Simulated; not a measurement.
## InN, pressure series

The parent structure is InN in the zinc blende structure (space group F-43m, No. 216).

```xyz
2
Lattice="0.0000 2.5245 2.5245 2.5245 0.0000 2.5245 2.5245 2.5245 0.0000" Properties=species:S:1:pos:R:3 pbc="T T T"
N      3.7867     3.7867     3.7867
In     0.0000     0.0000     0.0000
```

Cell and atoms are relaxed at each pressure.

Method: PBE (plane waves to 420 eV, PAW, no spin-orbit coupling).

Notes on the quantities. enthalpy: H = E + PV relative to the base's energy.

```json
[
 {"change": "base", "enthalpy": "–", "lattice parameter a": "9.541 bohr"},
 {"change": "pressure −2 GPa", "enthalpy": "-0.20 eV/atom", "lattice parameter a": "9.596 bohr"},
 {"change": "pressure −1 GPa", "enthalpy": "-0.10 eV/atom", "lattice parameter a": "9.568 bohr"},
 {"change": "pressure 0.3 GPa", "enthalpy": "+0.03 eV/atom", "lattice parameter a": "9.533 bohr"},
 {"change": "pressure 0.7 GPa", "enthalpy": "+0.07 eV/atom", "lattice parameter a": "9.523 bohr"},
 {"change": "pressure 1.5 GPa", "enthalpy": "+0.15 eV/atom", "lattice parameter a": "9.503 bohr"},
 {"change": "pressure 3 GPa", "enthalpy": "+0.30 eV/atom", "lattice parameter a": "9.467 bohr"},
 {"change": "pressure 5 GPa", "enthalpy": "+0.49 eV/atom", "lattice parameter a": "9.422 bohr"},
 {"change": "pressure 7.5 GPa", "enthalpy": "+0.73 eV/atom", "lattice parameter a": "9.370 bohr"},
 {"change": "pressure 10 GPa", "enthalpy": "+0.97 eV/atom", "lattice parameter a": "[?]"}
]
```

### Question
What belongs in the blanks?

### Answer

- pressure 10 GPa, lattice parameter a: 9.321 bohr

The mesh was chosen for an insulator and is coarse for the gapless case. Load acts through the strain it causes; cell and atoms are relaxed under it. No phonon test of stability was made. Tetrahedral semiconductors of this kind turn to denser phases somewhere between about 1 and 50 GPa; those were not computed, so compressed cells here can lie past the real transition. The final runs are not spin-polarised. This is not the structure that InN has at room temperature and ambient pressure.

The program is a code for electronic structure.
